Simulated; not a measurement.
Given:

```
CELL_PARAMETERS angstrom
      5.63963     0.00000     0.00000
      0.00000     5.63963     0.00000
      0.00000     0.00000     5.45302
ATOMIC_POSITIONS crystal
  Cs 0.00000 0.00000 0.00000
  Pb 0.50000 0.50000 0.50000
  Cl 0.00000 0.50000 0.50000
  Cl 0.50000 0.00000 0.50000
  Cl 0.50000 0.50000 0.00000
```

The numbers are results of PBEsol with spin-orbit coupling, rigid bands (plane waves, PAW), not measurements. Condition of this run: uniaxial stress zz = 2 GPa (compression positive) (the target of the relaxation). How the cell was made: cell and atoms relaxed with PBEsol, then loaded as said. The octahedra are held untilted, as in the cubic high-temperature perovskite; at room temperature CsPbCl3 has tilted octahedra, which change the gap and masses. The 300 K below sets only the carriers' occupations.

### Question
What conductivity effective mass do dilute electrons have at 300 K?

### Answer
0.146 (x), 0.146 (y), 0.150 (z) mₑ.

### Question
What conductivity effective mass do dilute holes have at 300 K?

### Answer
0.137 (x), 0.137 (y), 0.111 (z) mₑ.

### Question
And the band gap?

### Answer
0.49 eV at this level; semilocal functionals usually fall short of the measured gap.

Rigid bands, one relaxation time for all states, no polarons.
